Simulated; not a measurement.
Start of a relaxation of a one-dimensional C body, 8 atoms a period, form 2:

```xyz
8
Lattice="14.0000 0.0000 0.0000 0.0000 14.0000 0.0000 0.0000 0.0000 2.4600" Properties=species:S:1:pos:R:3 pbc="T T T"
C      8.3563     7.0000     0.0000
C      7.0000     8.3563     1.2300
C      5.6437     7.0000     2.4600
C      7.0000     5.6437     1.2300
C      8.1746     7.6781     1.2300
C      6.3219     8.1746     0.0000
C      5.8254     6.3219     1.2300
C      7.6781     5.8254     0.0000
```

These are PBE (plane waves to 420 eV, PAW) values and carry that method's errors. Mesh 1×1×122. No spin polarisation. Isolated but for its images some 11 Å away. A hypothetical model. Fermi–Dirac width 0.02 eV. Atoms and the period are free.

Question: What does it relax into, and how much energy is released?

Answer: The free energy falls by 1.010 eV a period.

```xyz
8
Lattice="14.0000 0.0000 0.0000 0.0000 14.0000 0.0000 0.0000 0.0000 2.5913" Properties=species:S:1:pos:R:3 pbc="T T T"
C      8.4044     6.9851     0.0000
C      7.0149     8.4044     1.2956
C      5.5956     7.0149     2.5913
C      6.9851     5.5956     1.2956
C      8.2089     7.7150     1.2956
C      6.2850     8.2089     0.0000
C      5.7911     6.2850     1.2956
C      7.7150     5.7911     0.0000
```
